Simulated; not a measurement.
Consider a 32-atom cell of (Ga,In)As started in the zinc blende structure, site fractions Ga 0.500, In 0.500, short-range order -0.08 among the nearest mixed sites of the first mixed sublattice (0 is random, a negative value favours unlike neighbours), space group P1 at the end. Its start:

```
CELL_PARAMETERS angstrom
     -5.97656     5.97679     5.97650
      5.97729    -5.97693     5.97738
      5.97643     5.97681    -5.97665
ATOMIC_POSITIONS crystal
  Ga 0.99803 0.25503 0.74810
  Ga 0.00096 0.49987 0.50429
  In 0.00365 0.74582 0.24606
  In 0.25384 0.99743 0.75388
  In 0.00019 0.99985 0.00244
  Ga 0.25090 0.25705 0.50280
  In 0.24556 0.49587 0.24699
  Ga 0.49710 0.74663 0.75264
  Ga 0.24943 0.74895 0.99634
  In 0.50637 0.00756 0.50371
  Ga 0.50265 0.25179 0.25279
  Ga 0.74773 0.49663 0.74746
  In 0.49280 0.49276 0.98905
  In 0.75038 0.74339 0.50464
  In 0.75235 0.01063 0.25236
  Ga 0.74978 0.25014 0.99769
  As 0.23819 0.50051 0.98854
  As 0.24826 0.73653 0.74803
  As 0.25094 0.01506 0.50147
  As 0.51280 0.25042 0.01309
  As 0.26272 0.25000 0.26234
  As 0.50232 0.50026 0.73799
  As 0.49786 0.75028 0.51283
  As 0.73721 0.99961 0.98665
  As 0.48636 0.99886 0.23673
  As 0.76226 0.26341 0.76260
  As 0.75155 0.48522 0.50112
  As 0.99847 0.73633 0.98393
  As 0.74835 0.75041 0.24858
  As 0.00173 0.01597 0.75147
  As 0.01212 0.26247 0.51166
  As 0.98711 0.48526 0.25174
```

The mixing enthalpy is taken against the end members in the zinc blende type, relaxed in the same cell and mesh.

These are PBE (plane waves to 420 eV, PAW) values and carry that method's errors. Scalar-relativistic, without spin–orbit coupling; PBE gaps are too small against experiment. Its k-point mesh 3×3×3, Fermi–Dirac width 0.01 eV.

```
end member  weight  volume per atom (Å³)  PBE gap (eV)
----------  ------  --------------------  ------------
GaAs         0.500                 23.70          0.16
InAs         0.500                 29.65          0.00
```

Task: Predict the alloy's volume, bond lengths, mixing enthalpy and gap.

Result: volume per atom: 26.55 Å³
As–Ga bonds (within 1.22 times the sum of covalent radii): 2.513 Å on average, from 2.482 to 2.548 (32)
As–In bonds (within 1.22 times the sum of covalent radii): 2.659 Å on average, from 2.631 to 2.695 (32)
mixing enthalpy per site of the mixed sublattice: 31 meV
departure of the mean lattice parameter from Vegard's line: under 0.15 %, inside the noise of the relaxations
PBE gap over the mesh and listed points off it: closed or nearly so
